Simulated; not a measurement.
Take PbTiO₃ (space group P4mm, No. 99; a = 3.860 Å, c = 4.260 Å) as the base.

One thing is altered: a hydrostatic pressure of 60 GPa.

Levels (PAW): PBEsol (420 eV, scalar-relativistic without spin-orbit coupling); PBEsol+SOC (420 eV, spin-orbit coupling included).

The geometry is relaxed with PBEsol.

| Quantity | Value |
|---|---|
| PBEsol hole mass | 0.16 mₑ along k, 0.67 mₑ across (at X) |
| PBEsol lowest conduction level above the VBM at special points | Z 1.05 eV; Γ 1.08 eV; X 1.22 eV; R 3.46 eV |
| PBEsol smallest direct gap | 1.06 eV |
| PBEsol pressure | 59.99 GPa |

With PBEsol+SOC at the same geometry, the hole mass becomes 0.15 mₑ along k, 0.67 mₑ across (at X) (PBEsol: 0.16 mₑ along k, 0.67 mₑ across (at X)); the lowest conduction level above the VBM at special points goes from Z 1.05 eV; Γ 1.08 eV; X 1.22 eV; R 3.46 eV to Z 1.02 eV; Γ 1.05 eV; X 1.19 eV; R 3.33 eV; the smallest direct gap decreases by 0.03 eV, from 1.06 eV to 1.03 eV; the pressure falls by 0.21 GPa (59.99 GPa → 59.78 GPa).

Single points use the geometry relaxed with PBEsol. Differences between runs with and without spin-orbit coupling are approximate. Spin-orbit coupling, missing from the scalar runs, can matter with Pb. Load acts through the strain it causes; cell and atoms are relaxed under it. Effective masses come from finite differences of ±0.01 Å⁻¹. Along k means along the line from Γ to the band edge. No phonon test of stability was made. Competing high-pressure phases were not computed. The runs without spin-orbit coupling are not spin-polarised.
